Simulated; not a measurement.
For CsCl-type PdIn, r²SCAN-D4 (plane waves, PAW) gives:

* **lattice constant a**: 3.257 Å
* **bulk modulus B0**: 138 GPa
* **formation enthalpy**: -0.587 eV/atom

Task: What does r²SCAN0 (PAW) give for the same quantities?

Result: 
- lattice constant a: 3.248 Å (shrinks by 0.3 %)
- bulk modulus: 142 GPa from a fit of the energies, 139 GPa from one of the pressures (8×8×8 k-mesh), so no clear change from r²SCAN-D4
- formation enthalpy: -0.801 eV/atom (moves by -0.214 eV/atom)

Changes are worked out from the printed values.

Unless a cell is named, each level is at its own relaxed cell (r²SCAN-D4 17.27, r²SCAN0 17.14 Å³/atom).

Levels without +SOC leave out spin–orbit coupling, which shifts energies and cells of such heavy elements.

The crystal itself was run without spin with r²SCAN-D4, r²SCAN0; a magnetic state was not tried in these runs.

The program's density-functional and Hartree–Fock values are scalar-relativistic unless marked +SOC, with PAW data made under PBE.
